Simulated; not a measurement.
The reference is AlN in the rock salt structure (space group Fm-3m, No. 225; a = 4.0452 Å; a cell from a computed database, its experimental status unchecked). Axes: x, y, z lie along the cube axes.

One thing is altered: compressive biaxial strain of 4.14 % in the plane normal to [001], as in epitaxy on a mismatched substrate; the out-of-plane cell vector and the atoms relax.

Levels (PAW): PBEsol (420 eV, spin-orbit coupling left out); r2SCAN (500 eV, no SOC); HSE06 (420 eV, spin-orbit coupling left out).

At the geometry relaxed with PBEsol, these levels gave the following band gaps, in shuffled order: (a) 4.56 eV, (b) 5.93 eV, (c) 5.45 eV.

Q: Match each gap to its level.

A: (a) PBEsol; (b) HSE06; (c) r2SCAN.

Single points use the geometry relaxed with PBEsol. The hybrid gap comes from the SCF mesh plus the semilocal run's edge points and a few special points and is an upper bound. No phonon test of stability was made. This is not the structure that AlN has at room temperature and ambient pressure.
